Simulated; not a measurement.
An unnamed-code run: V with a change (V → Sc); r2SCAN in the unnamed code (plane waves to 500 eV, PAW, spin-orbit coupling left out).

Input:

Unnamed-code input:
```yaml
crystal:
  lattice:
    - [-1.8445459369, 1.8445459369, 1.8445459369]
    - [1.8445459369, -1.8445459369, 1.8445459369]
    - [1.8445459369, 1.8445459369, -1.8445459369]
  atoms:
    - { symbol: Sc, position: [0, 0, 0] }
basis: { ecutwfc: 500, ecutrho_ratio: 4, xc_grid: 4, fft_grid_basis: typed }
kpoints: { mp_grid: { grid: [18, 18, 18] } }
hamiltonian:
  xc: r2scan
  dispersion: none
  pseudopotentials: { kind: paw }
scf: { occupations: { method: fermi_dirac, width: 0.05 }, convergence: { dr2_threshold: 0.0000000001 } }
output: { forces: true, stress: true }
checkpoint: { write: state.ck, write_every: 1000 }
```

Output:

```
WARN dft: RAYON_NUM_THREADS=1 ignored (pool sized by the plan → 1); use --threads N
Pseudopotentials: kind: paw
Pseudopotential: Sc, paw, valence charge 11
Functional definition: r2SCAN
Crystal: 1 atoms, lattice volume = 25.103 Å³
Basis set: ecut = 500 eV, 627 PW (Γ), exchange–correlation on 96×96×96 points (64 copies of the dense FFT grid, shifted against one another)
Bands: 10, of which v1, the nominal top of the filled ones, is band 6 counted from 1 (5 counted from 0)
Symmetry: 48 space group operations
Space group: Im-3m (ITA 229), of the structure as read, at distance tolerance 2.9e-5 Å
k-points: 195 of 5832
PAW frozen core: Sc, regenerated for the run's functional
Initial density: superposition of atomic densities (neutral atoms: chi_scale 0, normalization atom), corrected by the library's trained network
Initial wavefunctions: pseudopotential atomic-orbital guess
Eigensolver: davidson
Functional: x = r2scan, c = r2scan; τ floored in thin density (d = 2e-4 eV/Å³)
SCF iter   1: F=—  HF=-2140.491314 eV  |F-HF|=—  |Δ(HF+E_count)|=         —  Δρ=1.28e-2  dr2=4.47e-2  dr2_τ=2.68e-3  ethr=1.77e-3  ⟨swp⟩=4.3  Hψ=10647  notcnv=0
all-band conjugate gradients solve this SCF's bands
preconditioner: auto → none
SCF iter   2: F=—  HF=-2140.503464 eV  |F-HF|=—  |Δ(HF+E_count)|=   1.21e-2  Δρ=3.32e-3  dr2=1.19e-3  dr2_τ=7.76e-4  ethr=4.07e-4  ⟨swp⟩=3.0  Hψ=5243  notcnv=0  defer=13
SCF iter   3: F=—  HF=-2140.503652 eV  |F-HF|=—  |Δ(HF+E_count)|=   1.88e-4  Δρ=1.71e-3  dr2=3.09e-4  dr2_τ=4.73e-5  ethr=1.08e-5  ⟨swp⟩=2.7  Hψ=3535  notcnv=0  defer=13
SCF iter   4: F=—  HF=-2140.503925 eV  |F-HF|=—  |Δ(HF+E_count)|=   2.73e-4  Δρ=2.17e-4  dr2=4.83e-6  dr2_τ=1.05e-6  ethr=2.81e-6  ⟨swp⟩=2.0  Hψ=2828  notcnv=0  defer=13
SCF iter   5: F=—  HF=-2140.503930 eV  |F-HF|=—  |Δ(HF+E_count)|=   4.77e-6  Δρ=1.76e-5  dr2=3.15e-8  dr2_τ=1.14e-8  ethr=4.39e-8  ⟨swp⟩=2.2  Hψ=2983  notcnv=0  defer=13
SCF iter   6: F=—  HF=-2140.503930 eV  |F-HF|=—  |Δ(HF+E_count)|=   2.66e-7  Δρ=1.11e-6  dr2=6.69e-11  dr2_τ=6.92e-11  ethr=1.00e-12  ⟨swp⟩=3.0  Hψ=8005  notcnv=0
SCF iter   7: F=-2140.503930 eV  HF=-2140.503930 eV  |F-HF|=4.55e-13  |Δ(HF+E_count)|=  2.22e-10  Δρ=1.32e-7  dr2=1.94e-12  dr2_τ=5.29e-13  ethr=1.00e-12  ⟨swp⟩=2.0  Hψ=6792  notcnv=0
SCF 1 converged in 7 iterations: F = -2140.503930 eV  dr2 = 1.94e-12
SCF converged after 7 iterations
Free energy (F): -2140.503930 eV
Harris-Foulkes:  -2140.503930 eV  (|F-HF|=4.55e-13)
Internal energy: -2140.485058 eV  (E = F + TS)
E sigma→0 (E₀):  -2140.494494 eV
Entropy (-TS):   -0.018872 eV (-18.872 meV/atom)
Fermi energy:    9.188907 eV
--- Per-component energies (eV) ---
  E_band       = -183.265241
  E_kinetic    = 259.577567
  E_local      = -845.188532  (includes V_loc(G=0)·N_el)
  E_nonlocal   = 81.563207
  E_hartree    = 286.785364
  E_xc         = -99.782456
  E_vxc        = -140.939789  (∫ρ·V_xc dr)
  E_paw        = -963.797229  (= ΣΔE_a)
  E_vpaw       = -121.103625  (= ΣTr[D̂ρ^β])
  E_aug_tail   = 0.000005  (compensation charges beyond the density's cutoff)
  E_vtau       = 9.255168  (kinetic-family band-sum trace: ∫τ·v_τ [+ j·A + Jᵃ·Aᵃ] dr)
  E_ewald      = -859.404491
  E_core_change = -0.238492  (= ΣΔE_core)
  E_smearing   = -0.018872  (= −TS)
  E_closure    = 0.000000  (closes the sum)
  Σ components = -2140.503930   (vs F -2140.503930, Δ=0.00e0)
  [band-id]    e_kinetic+e_local+e_nonlocal+2·e_hartree+e_vxc+e_vpaw+e_augmentation_tail+e_vtau = -183.265272   (vs E_band -183.265241, Δ=-3.07e-5)
--- Forces (eV/Å), atoms counted from 1 ---
  atom   1  Sc    -0.00000000     0.00000000     0.00000000
  max |Σ_I F_I| component: 8.22e-32 eV/Å
--- Stress (GPa, compression-positive) ---
       -0.005310       0.000000       0.000000
        0.000000      -0.005310       0.000000
        0.000000      -0.000000      -0.005310
  P = ⅓ Tr σ = -0.0053 GPa (-0.053 kbar)
  The stress holds the Pulay correction. Without it, at fixed plane waves, as pw.x and ABINIT print it: P = -0.0959 GPa
  The stress includes an estimate of the error left by incomplete SCF convergence (largest component 0.0001 GPa).
--- Band table ---
  band table: none
```

Whether these cells are dynamically stable was not tested. The final runs are not spin-polarised. The cell was made from V by this change: V → Sc; the result is body-centred cubic Sc, the structure of scandium's high-temperature β phase, not its hexagonal close-packed ground state. Sc has a high density of states at the Fermi level and may be magnetic at this level.
